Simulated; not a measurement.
**Cl on the (0001) surface of 4H silicon carbide (H on every top atom; a constructed slab, bottom: 1 H on 1 bottom sites), one in a cell of 33 Å², started at the site 'top H'**

Host crystal: 4H silicon carbide, with a band gap (PBE, scalar-relativistic without spin-orbit coupling).

Level of theory: PBE (plane waves to 420 eV, PAW).

Slab: 41 atoms, 10.8 Å thick at the start with caps and adatoms under the adsorbate (thin: gaps and levels are the slab's own); k 4x4x1, smearing 0.01 eV, dipole-corrected; 20 atoms held, the rest relaxed; start symmetry kept, larger cells not searched; spin-polarised, ending with about 1.0 μB a cell; orders that need a larger cell were not tried, no spin-orbit, no U, no dispersion correction. At the end the Cl is bound to the H that it took, and no other atom of the slab lies within bonding distance. In PBE it is, or lies within 0.03 eV of, the lowest of the starts that converged.

The energy of the end state, in which the adsorbate took H from the surface and left as HCl, against ½ Cl2(g) comes out as 0.54 eV and the change of the step from the bottom to the top vacuum level, against the clean slab is 1.35 eV. The energy released by relaxation comes out as 0.69 eV, the height of the Cl over the layer of H left on the surface comes out as 2.086 Å and the magnetic moment of the cell comes out as 1.00 μB. The largest move of a host atom is 0.77 Å and the cost is very roughly 8 core-minutes.

A positive energy means that the end state, HCl over a surface that lacks one H, lies above the clean slab and ½ Cl2.
